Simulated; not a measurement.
```xyz
24
Lattice="6.7224 0.0000 0.0000 0.0000 6.3958 0.0000 0.0000 0.0000 11.6050" Properties=species:S:1:pos:R:3 pbc="T T T"
Ga    -0.0271     0.0080     0.0565
P      0.0001     2.3816    -0.0138
Ga     4.5087     3.2059     0.0565
P      4.4815     5.5794    -0.0138
Ga     3.3923    -0.0368     1.9451
P      3.3342     2.3575     1.9367
Ga     1.0893     3.1611     1.9451
P      1.1474     5.5554     1.9367
Ga     0.0311    -0.0368     3.8852
P     -0.0270     2.3575     3.8936
Ga     4.4505     3.1611     3.8852
P      4.5086     5.5554     3.8936
Ga     3.3342     0.0080     5.7738
P      3.3613     2.3816     5.8441
Ga     1.1475     3.2059     5.7738
P      1.1203     5.5794     5.8441
Zn    -0.0056     0.0486     7.7158
S      0.0272     2.4555     7.7473
Zn     4.4873     3.2465     7.7158
S      4.4544     5.6534     7.7473
Zn     3.3556     0.0486     9.7195
S      3.3884     2.4555     9.6880
Zn     1.1261     3.2465     9.7195
S      1.0932     5.6534     9.6880
```

Computed with PBE (plane waves to 420 eV, PAW). No spin–orbit coupling; PBE gaps are too small against experiment. Its k-point mesh 4×4×2, Fermi–Dirac width 0.01 eV.

This cell holds two materials in layers. Name them, and give its gap.

A (11-20) superlattice of 4 layers of GaP and 2 of ZnS (both in the wurtzite type), in-plane lattice that of GaP; the cell holds Ga8P8Zn4S4 (GaP and ZnS held in this type, which need not be the stable form).
The strain of bulk ZnS held on this lattice, in plane and along the normal is +0.94 and +1.43 %, then -0.85 % and the PBE gap of the superlattice over the mesh and listed points off it is 1.65 eV.
